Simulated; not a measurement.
# Converging the k-point mesh: MoSi₂ (I4mm, 3 atoms in the cell)

```
CELL_PARAMETERS angstrom
     -1.59698     1.59698     3.90537
      1.59698    -1.59698     3.90537
      1.59698     1.59698    -3.90537
ATOMIC_POSITIONS crystal
  Si 0.67140 0.67140 0.00000
  Si 0.33500 0.33500 0.00000
  Mo 0.00000 0.00000 0.00000
```

Level of theory: PBE (plane waves, PAW).

Base settings: basis.ecutwfc = 420 eV; kpoints.mp_grid.grid = 14 14 14; hamiltonian.xc = pbe; hamiltonian.pseudopotentials = {kind: paw} (the program's default PAW files); scf.occupations.method = gaussian; scf.occupations.width = 0.1 eV.

The second cell is the first with its lattice scaled by 0.98.

Only quantities that move along the ladder and can be compared are tabulated.

The starting cell has typed, rounded lattice constants, without a prior relaxation at this level. Its lattice was rescaled by up to half a per cent. One atom was moved a little off its site on purpose. Spin polarisation is off. In the base run, with a pressure of about 5 GPa the cell is away from its equilibrium volume at this level. The program's pressure includes its estimate of the finite-basis (Pulay) stress.

Steps (kpoints.mp_grid.grid): 2 2 2; 3 3 3; 4 4 4; 5 5 5; 6 6 6; 7 7 7; 8 8 8; 9 9 9; 10 10 10; 11 11 11; 12 12 12; 14 14 14; 15 15 15; 17 17 17; 19 19 19; 21 21 21; 25 25 25; 28 28 28; 31 31 31; 35 35 35; 38 38 38; 43 43 43; 47 47 47.

What is the coarsest kpoints.mp_grid.grid that holds the pressure within 0.2 GPa of the last step, with all finer ones?

5 5 5; the step before is off by 0.30 GPa.

What is the coarsest kpoints.mp_grid.grid that holds the forces within 0.01 eV/Å of the last step, with all finer ones?

12 12 12; the step before is off by 0.013 eV/Å.

What is the coarsest kpoints.mp_grid.grid that holds the free energy within 2 meV/atom of the last step, with all finer ones?

7 7 7; the step before is off by 2.5 meV/atom.

```tsv
kpoints.mp_grid.grid	free energy less the last step's (meV/atom)	energy of the compressed cell less the first (meV/atom)	pressure (GPa)	largest difference of a force vector from the last step's (eV/Å)
2 2 2	82.31	68.09	6.31	0.226
3 3 3	100.44	69.47	6.74	0.223
4 4 4	10.92	59.34	4.86	0.177
5 5 5	3.20	58.56	4.55	0.048
6 6 6	-2.46	58.13	4.46	0.019
7 7 7	-0.69	58.54	4.55	0.022
8 8 8	-0.50	58.59	4.55	0.036
9 9 9	0.54	58.76	4.58	0.021
10 10 10	0.55	58.72	4.58	0.014
11 11 11	0.25	58.65	4.56	0.013
12 12 12	0.08	58.64	4.56	0.006
14 14 14	0.11	58.64	4.56	0.002
15 15 15	0.04	58.64	4.56	0.001
17 17 17	-0.07	58.63	4.56	0.004
19 19 19	-0.04	58.62	4.56	0.002
21 21 21	0.01	58.63	4.56	0.003
25 25 25	0.01	58.63	4.56	0.002
28 28 28	-0.02	58.63	4.56	0.000
31 31 31	0.00	58.63	4.56	0.001
35 35 35	0.00	58.63	4.56	0.000
38 38 38	0.00	58.63	4.56	0.000
43 43 43	0.00	58.63	4.56	0.000
47 47 47	0.00	58.63	4.56	0.000
```

The energy difference between the two cells stays within 1 meV/atom of the last step's from 4 4 4 on, the total only from 7 7 7 on: much of the error is common to both cells and cancels.

Keys are those of the program.
